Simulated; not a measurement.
Cell A: a supercell of 72 sites of AlN (wurtzite, P6₃mc) with Si on an Al site (4 N at 1.80 Å); an odd number of electrons; spin state with PBE: no moments, k-point mesh 3×3×2.
```yaml
crystal:
  lattice:
    - [9.39063, 0.00000, 0.00000]
    - [-4.69532, 8.13253, 0.00000]
    - [0.00000, 0.00000, 10.03608]
  atoms:
    - { symbol: Al, position: [0.22219, 0.11105, 0.24965] }
    - { symbol: Al, position: [0.11123, 0.22110, 0.50056] }
    - { symbol: N, position: [0.22228, 0.11123, 0.44028] }
    - { symbol: N, position: [0.11162, 0.22311, 0.19083] }
    - { symbol: Al, position: [0.22205, 0.11077, 0.75047] }
    - { symbol: Al, position: [0.11134, 0.22235, 0.99945] }
    - { symbol: N, position: [0.22217, 0.11101, 0.94092] }
    - { symbol: N, position: [0.11130, 0.22214, 0.69041] }
    - { symbol: Al, position: [0.22360, 0.44513, 0.24839] }
    - { symbol: Al, position: [0.11123, 0.55680, 0.50056] }
    - { symbol: N, position: [0.23506, 0.45086, 0.44338] }
    - { symbol: N, position: [0.11162, 0.55518, 0.19083] }
    - { symbol: Al, position: [0.22026, 0.44346, 0.74874] }
    - { symbol: Al, position: [0.11134, 0.55566, 0.99945] }
    - { symbol: N, position: [0.22316, 0.44491, 0.93872] }
    - { symbol: N, position: [0.11130, 0.55583, 0.69041] }
    - { symbol: Al, position: [0.22219, 0.77781, 0.24965] }
    - { symbol: Al, position: [0.11111, 0.88889, 0.50016] }
    - { symbol: N, position: [0.22228, 0.77772, 0.44028] }
    - { symbol: N, position: [0.11111, 0.88889, 0.19060] }
    - { symbol: Al, position: [0.22205, 0.77795, 0.75047] }
    - { symbol: Al, position: [0.11111, 0.88889, 0.00003] }
    - { symbol: N, position: [0.22217, 0.77783, 0.94092] }
    - { symbol: N, position: [0.11111, 0.88889, 0.69075] }
    - { symbol: Al, position: [0.55610, 0.11138, 0.24933] }
    - { symbol: Al, position: [0.44320, 0.22110, 0.50056] }
    - { symbol: N, position: [0.55574, 0.11121, 0.44004] }
    - { symbol: N, position: [0.44482, 0.22311, 0.19083] }
    - { symbol: Al, position: [0.55572, 0.11120, 0.75007] }
    - { symbol: Al, position: [0.44434, 0.22235, 0.99945] }
    - { symbol: N, position: [0.55528, 0.11097, 0.94070] }
    - { symbol: N, position: [0.44417, 0.22214, 0.69041] }
    - { symbol: Al, position: [0.55487, 0.44513, 0.24839] }
    - { symbol: Si, position: [0.44444, 0.55556, 0.50047] }
    - { symbol: N, position: [0.54914, 0.45086, 0.44338] }
    - { symbol: N, position: [0.44444, 0.55556, 0.18868] }
    - { symbol: Al, position: [0.55654, 0.44346, 0.74874] }
    - { symbol: Al, position: [0.44444, 0.55556, 0.99888] }
    - { symbol: N, position: [0.55509, 0.44491, 0.93872] }
    - { symbol: N, position: [0.44444, 0.55556, 0.67962] }
    - { symbol: Al, position: [0.55487, 0.77640, 0.24839] }
    - { symbol: Al, position: [0.44320, 0.88877, 0.50056] }
    - { symbol: N, position: [0.54914, 0.76494, 0.44338] }
    - { symbol: N, position: [0.44482, 0.88838, 0.19083] }
    - { symbol: Al, position: [0.55654, 0.77974, 0.74874] }
    - { symbol: Al, position: [0.44434, 0.88866, 0.99945] }
    - { symbol: N, position: [0.55509, 0.77684, 0.93872] }
    - { symbol: N, position: [0.44417, 0.88870, 0.69041] }
    - { symbol: Al, position: [0.88862, 0.11138, 0.24933] }
    - { symbol: Al, position: [0.77778, 0.22222, 0.50082] }
    - { symbol: N, position: [0.88879, 0.11121, 0.44004] }
    - { symbol: N, position: [0.77778, 0.22222, 0.18980] }
    - { symbol: Al, position: [0.88880, 0.11120, 0.75007] }
    - { symbol: Al, position: [0.77778, 0.22222, 0.99939] }
    - { symbol: N, position: [0.88903, 0.11097, 0.94070] }
    - { symbol: N, position: [0.77778, 0.22222, 0.69123] }
    - { symbol: Al, position: [0.88862, 0.44390, 0.24933] }
    - { symbol: Al, position: [0.77890, 0.55680, 0.50056] }
    - { symbol: N, position: [0.88879, 0.44426, 0.44004] }
    - { symbol: N, position: [0.77689, 0.55518, 0.19083] }
    - { symbol: Al, position: [0.88880, 0.44428, 0.75007] }
    - { symbol: Al, position: [0.77765, 0.55566, 0.99945] }
    - { symbol: N, position: [0.88903, 0.44472, 0.94070] }
    - { symbol: N, position: [0.77786, 0.55583, 0.69041] }
    - { symbol: Al, position: [0.88895, 0.77781, 0.24965] }
    - { symbol: Al, position: [0.77890, 0.88877, 0.50056] }
    - { symbol: N, position: [0.88877, 0.77772, 0.44028] }
    - { symbol: N, position: [0.77689, 0.88838, 0.19083] }
    - { symbol: Al, position: [0.88923, 0.77795, 0.75047] }
    - { symbol: Al, position: [0.77765, 0.88866, 0.99945] }
    - { symbol: N, position: [0.88899, 0.77783, 0.94092] }
    - { symbol: N, position: [0.77786, 0.88870, 0.69041] }
```

Cell B: a supercell of 72 sites of AlN (wurtzite, P6₃mc) with Si off the lattice sites (3 N at 1.98 Å and 6 Al at 2.24–2.44 Å); spin state with PBE: run without spin, k-point mesh 3×3×2.
```
CELL_PARAMETERS angstrom
      9.39063     0.00000     0.00000
     -4.69532     8.13253     0.00000
      0.00000     0.00000    10.03608
ATOMIC_POSITIONS crystal
  Al 0.22114 0.10894 0.25184
  Al 0.10766 0.22050 0.49368
  N  0.22157 0.10980 0.43958
  N  0.10619 0.21976 0.20095
  Al 0.22370 0.11406 0.73634
  Al 0.09755 0.21544 0.01758
  N  0.21282 0.09230 0.93114
  N  0.10180 0.21757 0.67952
  Al 0.22114 0.44553 0.25184
  Al 0.11023 0.55644 0.49755
  N  0.22157 0.44510 0.43958
  N  0.11085 0.55581 0.18926
  Al 0.22370 0.44297 0.73634
  Al 0.10743 0.55924 0.99857
  N  0.21282 0.45385 0.93114
  N  0.11018 0.55649 0.68559
  Al 0.22289 0.77811 0.24905
  Al 0.11023 0.88713 0.49755
  N  0.22357 0.77845 0.43829
  N  0.11085 0.88837 0.18926
  Al 0.22118 0.77726 0.74758
  Al 0.10743 0.88152 0.99857
  N  0.22268 0.77800 0.93927
  N  0.11018 0.88703 0.68559
  Al 0.55856 0.10811 0.25315
  Al 0.44617 0.22050 0.49368
  N  0.55779 0.10888 0.44008
  N  0.44690 0.21976 0.20095
  Al 0.55538 0.11129 0.74879
  Al 0.45123 0.21544 0.01758
  N  0.55617 0.11050 0.94146
  N  0.44910 0.21757 0.67952
  Al 0.55772 0.44553 0.25184
  Al 0.44617 0.55901 0.49368
  N  0.55686 0.44510 0.43958
  N  0.44690 0.56047 0.20095
  Al 0.55260 0.44297 0.73634
  Al 0.45123 0.56912 0.01758
  N  0.57437 0.45385 0.93114
  N  0.44910 0.56487 0.67952
  Al 0.55856 0.78378 0.25315
  Al 0.44456 0.88894 0.50178
  N  0.55779 0.78225 0.44008
  N  0.44444 0.88888 0.18900
  Al 0.55538 0.77742 0.74879
  Al 0.44378 0.88855 0.99860
  N  0.55617 0.77900 0.94146
  N  0.44446 0.88890 0.69211
  Al 0.88289 0.10811 0.25315
  Al 0.77772 0.22211 0.50178
  N  0.88442 0.10888 0.44008
  N  0.77778 0.22223 0.18900
  Al 0.88924 0.11129 0.74879
  Al 0.77811 0.22289 0.99860
  N  0.88767 0.11050 0.94146
  N  0.77777 0.22221 0.69211
  Al 0.88855 0.44377 0.24905
  Al 0.77954 0.55644 0.49755
  N  0.88821 0.44309 0.43829
  N  0.77830 0.55581 0.18926
  Al 0.88941 0.44548 0.74758
  Al 0.78515 0.55924 0.99857
  N  0.88866 0.44399 0.93927
  N  0.77964 0.55649 0.68559
  Al 0.88855 0.77811 0.24905
  Al 0.77772 0.88894 0.50178
  N  0.88821 0.77845 0.43829
  N  0.77778 0.88888 0.18900
  Al 0.88941 0.77726 0.74758
  Al 0.77811 0.88855 0.99860
  N  0.88866 0.77800 0.93927
  N  0.77777 0.88890 0.69211
  Si 0.33333 0.33333 0.90240
```

Cell C: a supercell of 72 sites of AlN (wurtzite, P6₃mc) with Si on a N site (4 Al at 2.24–2.26 Å); an odd number of electrons; spin state with PBE: net moment 1.0 μB a cell, k-point mesh 3×3×2.
```yaml
crystal:
  lattice:
    - [9.39063, 0.00000, 0.00000]
    - [-4.69532, 8.13253, 0.00000]
    - [0.00000, 0.00000, 10.03608]
  atoms:
    - { symbol: Al, position: [0.22495, 0.11216, 0.24882] }
    - { symbol: Al, position: [0.11189, 0.22261, 0.49944] }
    - { symbol: N, position: [0.21733, 0.10542, 0.44071] }
    - { symbol: N, position: [0.11155, 0.22244, 0.19286] }
    - { symbol: Al, position: [0.21698, 0.10824, 0.75318] }
    - { symbol: Al, position: [0.10989, 0.22161, 0.00227] }
    - { symbol: N, position: [0.21726, 0.10887, 0.94057] }
    - { symbol: N, position: [0.11088, 0.22211, 0.69029] }
    - { symbol: Al, position: [0.22495, 0.44612, 0.24882] }
    - { symbol: Al, position: [0.11152, 0.55638, 0.50020] }
    - { symbol: N, position: [0.21733, 0.44525, 0.44071] }
    - { symbol: N, position: [0.11116, 0.55565, 0.19193] }
    - { symbol: Al, position: [0.21698, 0.44208, 0.75318] }
    - { symbol: Al, position: [0.11110, 0.55554, 0.00249] }
    - { symbol: N, position: [0.21726, 0.44172, 0.94057] }
    - { symbol: N, position: [0.11149, 0.55632, 0.69051] }
    - { symbol: Al, position: [0.22222, 0.77778, 0.24983] }
    - { symbol: Al, position: [0.11152, 0.88848, 0.50020] }
    - { symbol: N, position: [0.22222, 0.77778, 0.44154] }
    - { symbol: N, position: [0.11116, 0.88884, 0.19193] }
    - { symbol: Al, position: [0.22222, 0.77778, 0.75151] }
    - { symbol: Al, position: [0.11110, 0.88890, 0.00249] }
    - { symbol: N, position: [0.22222, 0.77778, 0.94179] }
    - { symbol: N, position: [0.11149, 0.88851, 0.69051] }
    - { symbol: Al, position: [0.55388, 0.11216, 0.24882] }
    - { symbol: Al, position: [0.42844, 0.19021, 0.51529] }
    - { symbol: N, position: [0.55475, 0.10542, 0.44071] }
    - { symbol: N, position: [0.44005, 0.21344, 0.17619] }
    - { symbol: Al, position: [0.55792, 0.10824, 0.75318] }
    - { symbol: Al, position: [0.44164, 0.21661, 0.98895] }
    - { symbol: N, position: [0.55828, 0.10887, 0.94057] }
    - { symbol: N, position: [0.44016, 0.21365, 0.70215] }
    - { symbol: Al, position: [0.55556, 0.44444, 0.20359] }
    - { symbol: Al, position: [0.42844, 0.57156, 0.51529] }
    - { symbol: Si, position: [0.55556, 0.44444, 0.42845] }
    - { symbol: N, position: [0.44005, 0.55995, 0.17619] }
    - { symbol: Al, position: [0.55556, 0.44444, 0.74184] }
    - { symbol: Al, position: [0.44164, 0.55836, 0.98895] }
    - { symbol: N, position: [0.55556, 0.44444, 0.93887] }
    - { symbol: N, position: [0.44016, 0.55984, 0.70215] }
    - { symbol: Al, position: [0.55388, 0.77505, 0.24882] }
    - { symbol: Al, position: [0.44362, 0.88848, 0.50020] }
    - { symbol: N, position: [0.55475, 0.78267, 0.44071] }
    - { symbol: N, position: [0.44435, 0.88884, 0.19193] }
    - { symbol: Al, position: [0.55792, 0.78302, 0.75318] }
    - { symbol: Al, position: [0.44446, 0.88890, 0.00249] }
    - { symbol: N, position: [0.55828, 0.78274, 0.94057] }
    - { symbol: N, position: [0.44368, 0.88851, 0.69051] }
    - { symbol: Al, position: [0.88889, 0.11111, 0.25205] }
    - { symbol: Al, position: [0.77739, 0.22261, 0.49944] }
    - { symbol: N, position: [0.88889, 0.11111, 0.44197] }
    - { symbol: N, position: [0.77756, 0.22244, 0.19286] }
    - { symbol: Al, position: [0.88889, 0.11111, 0.75020] }
    - { symbol: Al, position: [0.77839, 0.22161, 0.00227] }
    - { symbol: N, position: [0.88889, 0.11111, 0.94157] }
    - { symbol: N, position: [0.77789, 0.22211, 0.69029] }
    - { symbol: Al, position: [0.88784, 0.44612, 0.24882] }
    - { symbol: Al, position: [0.80979, 0.57156, 0.51529] }
    - { symbol: N, position: [0.89458, 0.44525, 0.44071] }
    - { symbol: N, position: [0.78656, 0.55995, 0.17619] }
    - { symbol: Al, position: [0.89176, 0.44208, 0.75318] }
    - { symbol: Al, position: [0.78339, 0.55836, 0.98895] }
    - { symbol: N, position: [0.89113, 0.44172, 0.94057] }
    - { symbol: N, position: [0.78635, 0.55984, 0.70215] }
    - { symbol: Al, position: [0.88784, 0.77505, 0.24882] }
    - { symbol: Al, position: [0.77739, 0.88811, 0.49944] }
    - { symbol: N, position: [0.89458, 0.78267, 0.44071] }
    - { symbol: N, position: [0.77756, 0.88845, 0.19286] }
    - { symbol: Al, position: [0.89176, 0.78302, 0.75318] }
    - { symbol: Al, position: [0.77839, 0.89011, 0.00227] }
    - { symbol: N, position: [0.89113, 0.78274, 0.94057] }
    - { symbol: N, position: [0.77789, 0.88912, 0.69029] }
```

Computed with an electronic-structure code (plane waves, PAW), the program's default PAW set, cutoff 420 eV. The structures are at rest with PBE, within the held lattices. Neutral cells; Fermi-Dirac smearing of at most 0.05 eV in the solids, energies taken to zero width. Larger cells are relaxed from a start prepared with the learned potential CHGNet, on a coarser mesh till forces fall under 0.03 eV/Å, which some starts already meet. Cells are local rest points, mostly with their start's symmetry. Spin states are those reached from the starting moments, not proven ground states. No correction for cell size. A dispersion term ran beside these levels; it doesn't touch the electrons. Electrons of density maxima off the nuclei are shared among the atoms. Mean over the atoms, with the range where they differ; positive means electrons lost.

**Question.** Rank these by Bader charge of Si (e) (highest first), as PBE gives it.

**Answer.** A (3.00), B (-0.12), C (-2.17)

The program is a quantum-chemistry and plane-wave code.
